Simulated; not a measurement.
La2O3, element substitutions

The parent structure is La2O3 (space group P-3m1, No. 164; a = 3.906 Å, c = 6.040 Å).

Each row replaces one element on all its sites; cell and atoms are relaxed.

The values are results of PBEsol, without spin-orbit coupling, not measurements.

```tsv
change	band gap	shortest interatomic distance	density
base	3.77 eV	234.9 pm	6.78 g/cm³
O → N	zero	241.1 pm	6.34 g/cm³
O → Se	1.68 eV	290.0 pm	5.93 g/cm³
O → S	2.11 eV	277.8 pm	4.86 g/cm³
```

Other magnetic orders, which the real material may have, were not ruled out. Whether these cells are dynamically stable was not tested. As relaxed here, La2N3, La2Se3 and La2S3 are hypothetical phases, not in the database extracts checked.
